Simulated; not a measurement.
For NbP2 (C2/m, No. 12, 6 atoms in the cell; start mp-1077116), LDA (plane waves, PAW) gives:

bulk modulus: 170 GPa
cohesive energy: 6.59 eV/atom

Problem. What does r²SCAN (PAW) give for the same quantities?

Solution. 
- bulk modulus: 159 GPa (shrinks by 6.5 %)
- cohesive energy: 5.17 eV/atom (decreases by 1.42 eV/atom)

Changes are worked out from the printed values.

Unless a cell is named, each level is at its own relaxed cell (LDA 15.39, r²SCAN 16.09 Å³/atom).

Caveats: the bulk modulus is −V dP/dV from two relaxed cells at ±2 % in volume (LDA, r²SCAN); the relaxation could not lower the start's symmetry, so the cell can be a saddle point above a distorted one (LDA, r²SCAN). The program's density-functional and Hartree–Fock values are scalar-relativistic unless marked +SOC, with PAW data made under PBE.

A start named mp-… is a Materials Project structure, which need not be a measured phase.
